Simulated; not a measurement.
A 217-atom cell of B on the C site + 1 H in diamond, charge 0, off equilibrium (a step of a relaxation). The numbers are results of PBE, PAW (plane waves to 420 eV), not measurements. Γ-point k-points, no spin polarisation. The relaxation began from host sites, with small random moves. Other starts of this defect can end lower.

```
217
Lattice="10.715 0.000 0.000 0.000 10.715 0.000 0.000 0.000 10.715" Properties=species:S:1:pos:R:3 pbc="T T T"
B      0.049    -0.030     0.017
C      0.004     1.840     1.812
C      0.901     0.854     0.938
C      0.863     2.730     2.684
C      1.803     0.057     1.789
C      1.728     1.795    -0.014
C      2.721     0.873     2.716
C      2.654     2.669     0.947
C      0.027     0.048     3.595
C      0.007     1.789     5.362
C      0.890     0.896     4.472
C      0.893     2.681     6.259
C      1.785    -0.006     5.364
C      1.784     1.779     3.566
C      2.671     0.891     6.247
C      2.683     2.671     4.464
C      0.032     0.041     7.172
C     -0.044     1.748     8.915
C      0.916     0.934     7.998
C      0.864     2.713     9.782
C      1.803     0.056     8.943
C      1.788     1.793     7.138
C      2.638     0.903     9.779
C      2.676     2.686     8.031
C     -0.009     3.589     0.057
C      0.001     5.349     1.788
C      0.888     4.458     0.896
C      0.902     6.251     2.679
C      1.793     3.568     1.782
C      1.792     5.356     0.006
C      2.687     4.463     2.675
C      2.671     6.248     0.898
C      0.006     3.574     3.566
C      0.003     5.349     5.354
C      0.887     4.460     4.459
C      0.890     6.258     6.246
C      1.786     3.580     5.357
C      1.795     5.358     3.570
C      2.675     4.464     6.259
C      2.686     6.256     4.465
C     -0.002     3.577     7.136
C      0.000     5.349     8.925
C      0.891     4.473     8.036
C      0.893     6.258     9.818
C      1.782     3.579     8.933
C      1.784     5.365     7.140
C      2.674     4.472     9.820
C      2.676     6.258     8.033
C      0.011     7.118    -0.053
C      0.059     8.935     1.774
C      0.951     8.025     0.904
C      0.910     9.856     2.724
C      1.781     7.136     1.784
C      1.795     8.987    -0.012
C      2.677     8.045     2.678
C      2.622     9.839     0.887
C      0.003     7.137     3.577
C     -0.004     8.928     5.366
C      0.901     8.039     4.465
C      0.891     9.831     6.251
C      1.782     7.149     5.352
C      1.790     8.936     3.569
C      2.680     8.034     6.242
C      2.675     9.825     4.472
C      0.000     7.136     7.149
C      0.028     8.917     8.877
C      0.900     8.007     7.984
C      0.946     9.819     9.850
C      1.783     7.147     8.921
C      1.790     8.929     7.151
C      2.619     8.031     9.826
C      2.703     9.864     8.001
C      3.568    -0.049    -0.035
C      3.578     1.786     1.779
C      4.459     0.897     0.899
C      4.467     2.686     2.682
C      5.359     0.009     1.785
C      5.362     1.790     0.006
C      6.243     0.898     2.682
C      6.255     2.680     0.885
C      3.578    -0.002     3.565
C      3.575     1.791     5.351
C      4.462     0.895     4.473
C      4.460     2.679     6.243
C      5.365    -0.003     5.359
C      5.356     1.777     3.572
C      6.255     0.894     6.243
C      6.250     2.687     4.460
C      3.568    -0.006     7.137
C      3.569     1.794     8.931
C      4.461     0.885     8.035
C      4.461     2.687     9.820
C      5.353     0.003     8.936
C      5.353     1.792     7.139
C      6.242     0.893     9.825
C      6.252     2.686     8.041
C      3.572     3.567    -0.008
C      3.567     5.364     1.790
C      4.459     4.471     0.893
C      4.472     6.245     2.680
C      5.351     3.569     1.780
C      5.349     5.359    -0.004
C      6.247     4.469     2.685
C      6.253     6.245     0.899
C      3.569     3.571     3.580
C      3.580     5.357     5.354
C      4.461     4.465     4.456
C      4.471     6.254     6.254
C      5.354     3.580     5.359
C      5.349     5.361     3.572
C      6.249     4.468     6.258
C      6.243     6.245     4.463
C      3.570     3.568     7.151
C      3.564     5.357     8.934
C      4.467     4.461     8.044
C      4.456     6.254     9.821
C      5.360     3.564     8.925
C      5.359     5.349     7.147
C      6.258     4.469     9.824
C      6.246     6.257     8.040
C      3.567     7.148    -0.006
C      3.564     8.925     1.789
C      4.468     8.035     0.901
C      4.466     9.820     2.688
C      5.363     7.142     1.792
C      5.363     8.922    -0.002
C      6.243     8.041     2.682
C      6.252     9.823     0.902
C      3.577     7.150     3.572
C      3.575     8.922     5.353
C      4.461     8.031     4.471
C      4.462     9.827     6.257
C      5.353     7.136     5.354
C      5.366     8.926     3.571
C      6.245     8.040     6.256
C      6.258     9.820     4.469
C      3.579     7.146     7.140
C      3.570     8.931     8.920
C      4.456     8.037     8.038
C      4.469     9.820     9.814
C      5.348     7.142     8.928
C      5.351     8.930     7.150
C      6.253     8.030     9.816
C      6.243     9.819     8.040
C      7.151     0.045    -0.039
C      7.146     1.785     1.794
C      8.091     0.915     0.888
C      8.041     2.686     2.675
C      8.926    -0.005     1.845
C      8.987     1.772    -0.003
C      9.830     0.855     2.724
C      9.872     2.672     0.861
C      7.145    -0.009     3.571
C      7.141     1.794     5.361
C      8.038     0.902     4.465
C      8.030     2.684     6.247
C      8.926    -0.003     5.349
C      8.927     1.778     3.575
C      9.829     0.891     6.255
C      9.816     2.673     4.468
C      7.145     0.004     7.135
C      7.151     1.790     8.931
C      7.996     0.885     8.080
C      8.005     2.712     9.862
C      8.959    -0.016     8.880
C      8.937     1.783     7.146
C      9.798     0.867     9.870
C      9.845     2.678     7.981
C      7.141     3.569     0.008
C      7.145     5.366     1.786
C      8.031     4.467     0.900
C      8.033     6.259     2.678
C      8.926     3.576     1.779
C      8.927     5.365     0.005
C      9.820     4.463     2.687
C      9.820     6.243     0.898
C      7.149     3.566     3.569
C      7.139     5.358     5.349
C      8.036     4.456     4.460
C      8.039     6.248     6.242
C      8.927     3.563     5.360
C      8.931     5.361     3.564
C      9.817     4.466     6.243
C      9.825     6.259     4.463
C      7.140     3.564     7.145
C      7.139     5.364     8.933
C      8.037     4.470     8.029
C      8.034     6.241     9.822
C      8.934     3.572     8.937
C      8.933     5.358     7.135
C      9.823     4.468     9.830
C      9.824     6.259     8.034
C      7.148     7.148    -0.005
C      7.141     8.937     1.782
C      8.036     7.994     0.936
C      8.059     9.779     2.715
C      8.936     7.147     1.782
C      8.930     8.951     0.056
C      9.763     8.039     2.665
C      9.766     9.843     0.889
C      7.149     7.144     3.578
C      7.138     8.936     5.359
C      8.030     8.037     4.457
C      8.028     9.818     6.252
C      8.927     7.139     5.365
C      8.938     8.928     3.570
C      9.821     8.040     6.242
C      9.818     9.828     4.459
C      7.152     7.141     7.141
C      7.146     8.929     8.920
C      8.035     8.027     8.035
C      8.007     9.865     9.851
C      8.934     7.149     8.924
C      8.920     8.931     7.144
C      9.833     7.992     9.782
C      9.772     9.799     8.011
H     -0.917    -0.949    -0.881
```

Task: Which atoms (counted from 1) feel the largest forces, and how much energy is released by the end of this relaxation?

Result: 
| atom | Fx | Fy | Fz | size (eV/Å) |
|---|---|---|---|---|
| C167 | 1.49 | 1.37 | -4.00 | 4.48 |
| C200 | 2.28 | -1.77 | 2.64 | 3.91 |
| C165 | -2.71 | 1.21 | 2.43 | 3.84 |
| C3 | 0.19 | 3.82 | -0.07 | 3.82 |
| C199 | 3.59 | -0.03 | 0.48 | 3.62 |
| C68 | -0.61 | -0.18 | -3.45 | 3.50 |
Relaxation lowers the energy by 5.87 eV.
